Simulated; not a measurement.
Structure of amorphous selenium (Se₆₄) (periodic cell):

```xyz
64
Lattice="12.7797 -0.7094 -0.2512 -0.7094 12.0157 0.1635 -0.2512 0.1635 12.3636" Properties=species:S:1:pos:R:3 pbc="T T T"
Se     8.7379     7.6660     4.5097
Se     1.3942    10.8332     6.6404
Se     6.6518     2.3614    11.1542
Se     4.7044     2.8167     8.4075
Se     9.3186    10.6635     6.5010
Se    11.0462     5.6871     3.2490
Se    -0.2803     4.5100     3.4432
Se     1.5130    11.8440     2.9898
Se     5.5172     0.5875     2.7324
Se     0.1166     5.6726     9.2870
Se     0.2450     4.0312     5.7625
Se    10.4126     3.5467     0.0133
Se     0.9482     0.1583     4.8165
Se     9.4652     4.9597    10.4089
Se     6.2231     5.8845    12.0067
Se     6.5256    11.6554     8.8381
Se     1.9681     6.6195    10.4237
Se     4.7154     3.4161     4.2962
Se    11.5814     1.4714     5.8964
Se    -0.1931     9.9287    10.4435
Se    10.4006     9.3814     4.7695
Se    10.4778     7.8650     8.1869
Se     6.6865     6.7360     8.2423
Se     7.6333     0.1587    10.9504
Se     5.8314     4.9883     2.9622
Se     7.6994     4.6486     4.5713
Se     6.9857     3.4453     9.1086
Se     3.2521     9.6816     9.3199
Se     4.6588     0.4910     0.6026
Se     8.4396     6.7261    11.5390
Se    11.8689    10.8640     8.5892
Se     7.7696     1.4255     4.9090
Se     7.1753    11.0964     5.6202
Se     3.3570     5.4146     1.6955
Se    10.9408     0.9561     2.7413
Se    12.2053     6.5015     7.3725
Se     7.8507     1.3139     2.5546
Se     8.8687     6.1987     7.4559
Se     3.9132     2.9226     0.3166
Se     0.1842     2.0498    12.0722
Se    -0.0307     7.3766    12.4258
Se     8.2736     7.8931     2.1750
Se     6.0164     8.6448     7.0296
Se     3.5606     6.5621     8.4965
Se     4.9762     7.8083    11.4163
Se     1.5955     8.7925     5.5348
Se     4.7608     8.6077     1.2039
Se     1.2294     8.0024     1.9994
Se     0.3460    10.2690     1.7092
Se    10.6069    -0.3519     9.5637
Se     4.2016    11.6547     8.3561
Se     5.1584     7.6622     4.9826
Se     3.7553     4.5901     7.2025
Se     1.9731    10.5197    11.1683
Se     3.6274     9.2775     4.3103
Se     2.5285     4.2840     3.5668
Se     6.7942     9.7162     1.8067
Se    10.3650     0.4904     0.4243
Se     2.1822     2.6952    10.9165
Se     9.1387     4.4119     2.6472
Se     9.7645    10.6930     2.2627
Se    10.9613     1.9836     9.3517
Se    -0.0023     4.2749     0.2636
Se     9.8467     2.3698     7.2980
```

Computed with PBE-D3(BJ), scalar-relativistic without spin-orbit coupling, PAW (unnamed code default set, large-core Se) (plane waves to 420 eV).

A CHGNet melt-quench gave the starting glass, which DFT then relaxed. The hot cell started wider than the set density and was brought back towards it in steps. It is the lowest in DFT energy of 4 quenches. It is a model cell: composition and starting density were chosen by hand, and all elements were melted together. The geometry includes D3(BJ) dispersion. Its density started from a set value of 4.43 and ended at 4.44 g/cm³. The simulated quench (nominally 18 K/ps over its main leg) is rapid and tends to freeze in more defects than a deposited or slowly cooled glass has. A cell of this size samples the disorder only roughly. Volume and shape were free in the relaxation.

Cut-offs for bonds: Se-Se 2.66 Å.

Question: Give the coordination numbers, mean bond lengths and angles.

Answer: 
```yaml
Mean coordination of Se: 1.97 (2 with 1, 62 with 2)
Mean Se-Se bond: 2.394 Å (spread 0.049 Å, 63 counted)
Bond angle at Se: mean 99.5°, spread 11.3°
```

Question: Which atoms depart from the most common coordination of their element?

Answer: Se34 has 1 (Se56 2.34 Å); Se41 has 1 (Se48 2.32 Å).
